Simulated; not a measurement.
System: spinel ZnAl2O4. Method: PBE (PAW).

Run with plane-wave cutoff 520 eV, 8×8×8 k mesh, Fermi–Dirac smearing 0.01 eV, scalar-relativistic PAW data made under PBE.

Shape and atoms are relaxed at each volume.

The direct gap at Γ against volume; x = 100 ln(V/9.746 Å³). One gap is withheld.

| V (Å³/atom) | x | gap (eV) |
|---|---|---|
| 9.356 | -4.08 | ? |
| 9.551 | -2.02 | 4.012 |
| 9.746 | 0.00 | 3.862 |
| 9.940 | 1.97 | 3.717 |
| 10.135 | 3.91 | 3.575 |

### Question
Fit a straight line to the rows shown, give the volume deformation potential and predict the withheld gap.

### Answer
Means of the 4 rows: x̄ = 0.965, ȳ = 3.7915 eV. Σ(x − x̄)(y − ȳ) = -1.4387 and Σ(x − x̄)² = 19.525, so the slope is -0.0737 eV per unit of x, and dE_g/d ln V = -7.4 eV. At x = -4.08: 3.7915 + (-0.0737) × (-4.08 − (0.965)) = 4.163 eV. The run gives 4.165 eV, 0.002 eV above the line.
